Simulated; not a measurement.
Rock-salt LaS was calculated with PBE-D4 (PAW).

Settings: plane-wave cutoff 500 eV, scalar-relativistic PAW data made under PBE.

Computed at the level's own relaxed cell.

**Question.** Estimate the volume per atom and lattice parameter a that the calculation returns.

**Answer.** 
* **volume per atom**: 24.69 Å³/atom
* **lattice parameter a**: 5.824 Å

Note: the relaxation could not lower the start's symmetry, so the cell can be a saddle point above a distorted one.

Spin–orbit coupling is not included.

Computed values are for the static lattice.

It cost very roughly 14 core-seconds of CPU time.
